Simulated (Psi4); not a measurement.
Psi4 1.11, M06-2X/def2-svp: W(NH)(S)(OSiH3)2 ([NH]=[W](=[S])([O][SiH3])[O][SiH3]), 14 atoms. The geometry is a generated start, not checked to be a minimum at this level.

```
Quantity                                                   Value
-------------------------------  -------------------------------
task                                                    gradient
method                                                    m06-2x
basis                                                   def2-svp
memory                                                      7 GB
scf_type                                            df (default)
guess                             auto, which took SAD (default)
diis_max_vecs                                       10 (default)
scf_initial_accelerator                          adiis (default)
e_convergence                                    1e-08 (default)
d_convergence                                    1e-08 (default)
effective core potentials        those of the basis set, past Kr
basis functions (reference run)                              163
grid points (reference run)                              2556636
```

```xyz
14

W     -0.4761     0.2303     0.7200
N     -2.2407    -0.0155     0.6466
H     -3.2582    -0.1235     0.6731
S      0.0543     1.2486     2.5908
O      0.5169    -1.3752     0.6531
Si     1.0017    -2.9227     0.6876
H     -0.1037    -3.7108     1.2570
H      2.2103    -2.9775     1.5169
H      1.2963    -3.3031    -0.7033
O      0.1358     1.3393    -0.6831
Si     0.1990     2.6459    -1.6459
H     -0.6678     2.3853    -2.8084
H      1.5985     2.7881    -2.0615
H     -0.2663     3.7907    -0.8429
```

Differences are taken against the run with dft_radial_points = 200, dft_spherical_points = 974, dft_pruning_scheme = none (default); no run here is proven converged. One run each, on a shared machine, so no times are given.

Settings tried, all else as in the reference:
- dft_radial_points = 99, dft_spherical_points = 590, dft_pruning_scheme = treutler
- dft_radial_points = 75 (default), dft_spherical_points = 302 (default), dft_pruning_scheme = robust
- dft_radial_points = 35, dft_spherical_points = 110
- dft_radial_points = 75 (default), dft_spherical_points = 434
- dft_radial_points = 50, dft_spherical_points = 194
- dft_radial_points = 75 (default), dft_spherical_points = 302 (default), dft_pruning_scheme = treutler
- dft_radial_points = 150, dft_spherical_points = 770
- dft_radial_points = 99, dft_spherical_points = 590
- dft_radial_points = 75 (default), dft_spherical_points = 302 (default)
- dft_radial_points = 99, dft_spherical_points = 590, dft_pruning_scheme = robust
- dft_radial_points = 25, dft_spherical_points = 50

**Question.** Which of these stay within 10 meV/atom in energy, 100 meV/Å in forces (largest component) of the reference run?

**Answer.** Within it: dft_radial_points = 150, dft_spherical_points = 770. Outside: dft_radial_points = 99, dft_spherical_points = 590, dft_pruning_scheme = robust; dft_radial_points = 99, dft_spherical_points = 590; dft_radial_points = 99, dft_spherical_points = 590, dft_pruning_scheme = treutler; dft_radial_points = 75 (default), dft_spherical_points = 302 (default), dft_pruning_scheme = robust; dft_radial_points = 75 (default), dft_spherical_points = 302 (default); dft_radial_points = 75 (default), dft_spherical_points = 302 (default), dft_pruning_scheme = treutler; dft_radial_points = 75 (default), dft_spherical_points = 434; dft_radial_points = 50, dft_spherical_points = 194; dft_radial_points = 35, dft_spherical_points = 110; dft_radial_points = 25, dft_spherical_points = 50.

```tsv
setting	grid points	energy against the reference	difference in forces (largest component)
the reference	2556636	—	—
dft_radial_points = 150, dft_spherical_points = 770	1523449	−0.0023 meV/atom	2.9 meV/Å
dft_radial_points = 99, dft_spherical_points = 590, dft_pruning_scheme = robust	558513	+2.1 meV/atom	140 meV/Å
dft_radial_points = 99, dft_spherical_points = 590	773701	+2.1 meV/atom	140 meV/Å
dft_radial_points = 99, dft_spherical_points = 590, dft_pruning_scheme = treutler	430905	+1.6 meV/atom	140 meV/Å
dft_radial_points = 75 (default), dft_spherical_points = 302 (default), dft_pruning_scheme = robust	213863	+10 meV/atom	340 meV/Å
dft_radial_points = 75 (default), dft_spherical_points = 302 (default)	301379	+10 meV/atom	340 meV/Å
dft_radial_points = 75 (default), dft_spherical_points = 302 (default), dft_pruning_scheme = treutler	176111	+9.8 meV/atom	340 meV/Å
dft_radial_points = 75 (default), dft_spherical_points = 434	432867	+10 meV/atom	340 meV/Å
dft_radial_points = 50, dft_spherical_points = 194	131120	−3.7 meV/atom	580 meV/Å
dft_radial_points = 35, dft_spherical_points = 110	52234	+30 meV/atom	600 meV/Å
dft_radial_points = 25, dft_spherical_points = 50	17037	−250 meV/atom	1600 meV/Å
```

Total energies are compared; such shifts often cancel in part in energy differences. The gradients leave out the derivatives of the grid weights. No test of the SCF solution's stability was run. The tolerance is a choice made for this comparison.
